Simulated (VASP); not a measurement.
## InP: band gap against strain

InP (zinc blende, F-43m, 24.741 Å³/atom and stress up to 0.01 GPa in the relaxed cell, cube axes along x, y and z) under an equal strain ε along x and y, with z held. LDA in VASP (plane waves, PAW), 480 eV, 10×10×10 Γ-centred mesh, Gaussian smearing 0.05 eV; ions are relaxed, or left where forces stay under 0.02 eV/Å, within the symmetry of each cell. Gaps are the smallest on the run's k-mesh, which can miss an edge that lies off it, without spin-orbit coupling; in all rows the valence edge lies at Γ and the conduction edge at Γ.

Here s stands for strain and Eg for gap.

| strain (%) | gap (eV) |
|---|---|
| 0.00 | 0.604 |
| 0.50 | 0.534 |
| 1.00 | 0.464 |
| 1.50 | 0.395 |
| 3.00 | ? |

The 4 complete rows are fitted with a straight line, Eg against s. Means: s 0.75000, Eg 0.4992. About the means, the sum of products is -0.17425 and the sum of squares of s is 1.2500; the slope is their ratio. Least squares gives Eg = 0.6038 - 0.13940·s. Residuals (row less fit): 0.0002, -0.0001, -0.0004, 0.0003; standard error 0.0004 (degrees of freedom: 2). Over these rows the gap moves by -13.94 ± 0.03 eV per unit strain.

Task: What does the fit predict for Eg at s = 3.00, and how far is the calculated value from it?

Result: Eg = 0.6038 - 0.13940 × 3.0 = 0.1856 eV. The calculation gives 0.192 eV, 0.0064 eV above the prediction (1.6 % of the range of Eg over all five rows, this one included). The row lies outside the fitted rows, so this is an extrapolation. The scatter of the fitted rows lies at the last printed digit.

A polynomial of degree 2 through the 6 other runs of the series gives 0.192 there, so most of the miss is curvature that the fit leaves out. Spin-orbit coupling is left out, which can shift this property for InP. Rows are the converged runs of the series near zero and its far end; series whose fitted rows scatter by over a few per cent of the range, as at a crossing or softening among them, aren't shown in this form, nor equations of state whose B0' disagrees with the runs' pressures. Most that stay on the fit to the last digits aren't either.
